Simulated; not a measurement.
**Amorphous Si₃₀N₄₁La**

A CHGNet melt-quench gave the starting glass, which DFT then relaxed. N atoms were pushed apart under 1.9 Å during the dynamics, to hinder bonds among them. The hot cell started wider than the set density and was brought back towards it in steps. It is the lowest in DFT energy of 2 quenches. It is a model cell: composition and starting density were chosen by hand, and all elements were melted together. No dispersion term was used. Cycles of charging and discharging annealed it further.

Methods: PBE, scalar-relativistic without spin-orbit coupling; r2SCAN, scalar-relativistic without spin-orbit coupling; HSE06, scalar-relativistic without spin-orbit coupling. Geometry, pressure, stress and energy are those of the PBE run. Its sampling: a 2×2×2 Γ-centred mesh; Fermi-Dirac width 0.02 eV; no spin polarisation. Other functionals are single points at the zone centre (r2SCAN at 500 eV; exact exchange cut at the cell's faces), free to take moments where seeds were set.

| Item | Result |
|---|---|
| Number of atoms in the cell | 72 |
| Density (volume relaxed, without dispersion) | 3.05 g/cm³ |
| Volume per atom | 11.78 Å³ |
| Pressure on a 2×2×2 Γ-centred mesh | -0.52 GPa |
| Largest force and stress component on that mesh (the relaxation ran on the zone centre alone) | 0.11 eV/Å and 3.6 GPa |
| Gap on a 2×2×2 Γ-centred mesh (PBE) | 2.70 eV |
| Gap at the zone centre (PBE) | 2.71 eV |
| Gap at the zone centre (r2SCAN) | 3.11 eV |
| Gap at the zone centre (HSE06) | 4.01 eV |

Cut-offs for bonds: Si-Si 2.60 Å, Si-N 2.18 Å, Si-La 3.20 Å, N-N 1.70 Å, N-La 3.06 Å, La-La 3.96 Å. Two cations that share two anions don't count as bonded, nor two that share one unless they lie closer than Si-Si 2.38 Å, Si-La 3.11 Å, La-La 3.85 Å.

The mean coordination of Si by anions comes out as 4.03 (29 with 4, 1 with 5), the mean coordination of N comes out as 3.07 (38 with 3, 3 with 4) and the mean coordination of La by anions is 5.00 (1 with 5). The mean Si-N bond comes out as 1.764 Å (spread 0.058 Å, 121 counted) and the mean N-La bond comes out as 2.566 Å (spread 0.265 Å, 5 counted).

Its density started from a set value of 3.14 g/cm³. The quench (nominally 450 K/ps over its main leg) was far faster than any real one, so the model tends to hold more defects than a real film. One small periodic cell is one sample of the glass; other quenches scatter about these values. Volume and shape were free in the relaxation. Stress components on the final sampling reach 3.6 GPa. Cycles of charging lowered its energy after that relaxation.
